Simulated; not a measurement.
# Worked sum: surface energy of the W(110) slab, the mean of its two faces

Consider the surface energy of the W(110) slab, the mean of its two faces. Reaction: 9 W (bcc) → cell A.

A: a slab of W (bcc, Im-3m) cut along (110), 9 atoms, oblique cell of 3.18 × 2.76 Å (7.2 Å²), symmetry Cmmm, 17.9 Å thick under 16 Å of vacuum, in-plane vectors held at the crystal's; planes from bottom to top: W × 9; all atoms within 0.5 Å of the crystal's sites, so no reconstruction; spin state with PBE: run without spin.

Setting: static, neutral cells (PAW) whose structures rest at the PBE level. The program runs with its PAW set soft_1. Other levels take these structures. The lattices are those relaxed with PBE, so at other levels the solids can be strained, which adds to the spread. Spin-orbit coupling is left out.

Total energies of the cells in eV, at zero smearing width. They compare only within one column; the weights balance every element.

```json
[
 {"cell": "A: W(110) slab", "atoms": "9", "weight": "+1", "PBE+D3(BJ)": "-93475.75229", "RPBE": "-93585.46478"},
 {"cell": "W (bcc)", "atoms": "54", "weight": "−1/6", "PBE+D3(BJ)": "-560876.67185", "RPBE": "-561529.37652"}
]
```

PBE+D3(BJ): (-93475.75229) − 1/6 × (-560876.67185) = 3.6930 eV; dividing by 2 × 7.168 Å² and converting at 16.022 J/m² per eV/Å² gives 4.13 J/m².

RPBE: (-93585.46478) − 1/6 × (-561529.37652) = 2.7646 eV; dividing by 2 × 7.168 Å² and converting at 16.022 J/m² per eV/Å² gives 3.09 J/m².
